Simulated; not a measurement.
AlP (F-43m), r2SCAN with spin-orbit coupling, rigid bands: band gap 1.91 eV, N_c = 1.76e19 cm⁻³ and N_v = 5.66e19 cm⁻³ at 300 K, conductivity masses of 0.338 mₑ (electrons) and 0.690 mₑ (holes). Take k_BT = 0.02585 eV.

Task: Find the intrinsic carrier density and the intrinsic Fermi level.

Result: n_i = √(N_c N_v) exp(−E_g/2k_BT) = 3.16e19 × exp(−36.94) = 2.9e3 cm⁻³. The level lies (k_BT/2) ln(N_v/N_c) = 15 meV from mid-gap (positive towards the conduction band). Each 0.1 eV added to the gap lowers n_i by a factor of 6.9.

Task: A film of it is 5 nm thick. Estimate the confinement energies in an infinite well.

Result: ħ²π²/(2m t²) = 0.376 eV·nm²/(m/mₑ × t²) gives 44.5 meV for electrons and 21.8 meV for holes, so the gap would widen to about 1.98 eV. Finite barriers and nonparabolic bands lower this, and with several valleys or bands the heaviest mass along the normal sets the lowest level, not this average.

Task: What built-in voltage has an abrupt junction with N_A = 1e17 and N_D = 1e18 cm⁻³, all dopants ionised?

Result: V_bi = E_g/e − (k_BT/e) ln(N_c N_v/(N_A N_D)) = 1.91 − 0.02585 × 9.21 = 1.67 V. It follows the computed gap one for one.

Rigid, parabolic bands with the computed gap; masses take one relaxation time for all states.
